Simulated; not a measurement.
Starting structure for N on the 1x1 (10-10) surface of wurtzite AlN (cut with top plane Al + N), one in a 1x1 cell, started at the site 'hollow Al-Al-N-N'.

Host crystal: wurtzite AlN, with a band gap (PBE, scalar-relativistic without spin-orbit coupling).

```xyz
17
Lattice="3.1303 0.0000 0.0000 0.0000 5.0182 0.0000 0.0000 0.0000 28.5000" Properties=species:S:1:pos:R:3 pbc="T T T"
Al     1.5651     5.1306     9.9986
N      1.5651     1.8725     9.7801
Al     0.0000     2.4583    10.5517
N      0.0000     4.3731    10.6282
Al     0.0000     5.0106    12.4874
N      0.0000     1.8946    12.4474
Al     1.5651     2.4809    13.3250
N      1.5651     4.3993    13.3470
Al     1.5651     4.9900    15.1750
N      1.5651     1.8903    15.1530
Al     0.0000     2.5016    16.0126
N      0.0000     4.4037    16.0526
Al     0.0000     4.9673    17.9483
N      0.0000     1.8640    17.8718
Al     1.5651     2.6215    18.5014
N      1.5651     4.3816    18.7199
N      0.2149     3.4157    19.6999
```

Calculation: PBE (plane waves to 420 eV, PAW).

Model: 17-atom slab, 8.9 Å thick at the start under the adsorbate (thin: gaps and levels are the slab's own), 6x4x1 mesh, Fermi-Dirac 0.01 eV, dipole correction, 8 atoms held, the rest relaxed; start symmetry kept, larger cells not searched; spin-polarised, no spin-orbit, no U, no dispersion correction. Held atoms (counted from 1): 1, 2, 3, 4, 5, 6, 7, 8.

Problem. Which atoms move most when this structure relaxes, how far, and what energy is gained?

Solution. the energy falls by 2.95 eV; the adsorbate paired with a surface N atom. The run ends with a moment of 0.0 μB a cell. At the end it is bonded to Al + N. In PBE this state lies 0.05 eV over the lowest of the starts that converged ('hollow Al', where the adsorbate paired with a surface N atom). Moves over a fifth of the largest (Å, atoms counted from 1):

| atom | Δx | Δy | Δz |
|---|---|---|---|
| N17 | 1.35 | 0.32 | 0.32 |
| Al15 | 0.00 | -0.23 | 0.24 |

Path of the relaxation:

```json
[
 {"step": "1", "E − E_final (eV)": "2.953"},
 {"step": "3", "E − E_final (eV)": "0.883"},
 {"step": "4", "E − E_final (eV)": "0.458"},
 {"step": "6", "E − E_final (eV)": "0.165"},
 {"step": "8", "E − E_final (eV)": "0.089"},
 {"step": "11", "E − E_final (eV)": "0.015"},
 {"step": "12", "E − E_final (eV)": "0.002"},
 {"step": "14", "E − E_final (eV)": "0.000"}
]
```
